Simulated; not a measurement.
Data:

Host crystal: rock-salt TiC, a metal or without a clear band gap (PBE).

End structure of H on the 1x1 (100) surface of rock-salt TiC (cut with top plane C + Ti), one in a 1x1 cell, started at the site 'top C':

```
CELL_PARAMETERS angstrom
      3.06391     0.00000     0.00000
      0.00000     3.06391     0.00000
      0.00000     0.00000    25.50000
ATOMIC_POSITIONS crystal
  C  0.00000 0.00000 0.37102
  Ti 0.50000 0.50000 0.37574
  C  0.50000 0.50000 0.45751
  Ti 0.00000 0.00000 0.45820
  C  0.00000 0.00000 0.54326
  Ti 0.50000 0.50000 0.54066
  C  0.50000 0.50000 0.63222
  Ti 0.00000 0.00000 0.62140
  H  0.50000 0.50000 0.67647
```

Model: 9-atom slab, 6.6 Å thick at the start under the adsorbate (thin: gaps and levels are the slab's own), 10x10x1 mesh, Fermi-Dirac 0.1 eV, dipole correction, 4 atoms held, the rest relaxed; start symmetry kept, larger cells not searched; no spin, no spin-orbit, no U, no dispersion correction. At the end it is bonded to C. In PBE it is, or lies within 0.03 eV of, the lowest of the starts that converged.

A negative adsorption energy means that the adsorbate is more stable on the surface than in its reference.

Give the adsorption energy against ½ H2(g) at the level PBE.

-0.14 eV

Predict the work function of the top face from PBE.

2.07 eV

Predict the change of the work function from PBE.

-2.38 eV
